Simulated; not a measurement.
Take Re in the hcp (Mg type) structure (space group P6_3/mmc, No. 194; a = 2.7508 Å, c = 4.4414 Å) as the base.

The other end (x = 1) is Ta in the hcp (Mg type) structure (space group P6_3/mmc, No. 194; a model cell, its experimental status unchecked): 18.11 Å³/atom, gap zero; this end may not be an ambient phase.

Method: plane-wave PAW DFT at the PBEsol level (unnamed code 420 eV), spin-orbit coupling left out.

Now apply this change: Ta replaces 50.0 % of the Re, ordered in a cell of 8 atoms (starting symmetry C2/c) and fully relaxed.

Starting cell:

```yaml
crystal:
  lattice:
    - [0.00000, -4.95127, 0.00000]
    - [-2.85862, 0.00000, 4.61548]
    - [-2.85862, 0.00000, -4.61548]
  atoms:
    - { symbol: Re, position: [0.66667, 0.37500, 0.62500] }
    - { symbol: Ta, position: [0.66667, 0.87500, 0.12500] }
    - { symbol: Re, position: [0.16667, 0.12500, 0.37500] }
    - { symbol: Ta, position: [0.16667, 0.62500, 0.87500] }
    - { symbol: Re, position: [0.83333, 0.87500, 0.62500] }
    - { symbol: Ta, position: [0.83333, 0.37500, 0.12500] }
    - { symbol: Ta, position: [0.33333, 0.62500, 0.37500] }
    - { symbol: Re, position: [0.33333, 0.12500, 0.87500] }
```

Problem. Predict the new mixing energy and deviation of the volume from the linear.

Solution. The mixing energy amounts to -0.11 eV/atom (to 0.01 eV only: unlike meshes or grids) (against an end that may be hypothetical); the deviation of the volume from the linear (Vegard-type) interpolation comes out as -0.1 %. The alloy doesn't keep the hcp shape: as it relaxes, the axes of its conventional cell go from 9.23, 5.72 and 4.95 Å to 9.50, 5.26 and 5.23 Å. The mixing energy includes the gain from this distortion, so it isn't that of an alloy on the hcp lattice.

Each cell is one ordered arrangement of few atoms, which overstates ordering effects compared with a random alloy. No phonon test of stability was made. All final runs are without spin polarisation. Ta is bcc at room temperature and ambient pressure, not hcp, so the mixing energy is not a formation energy from the stable elements.
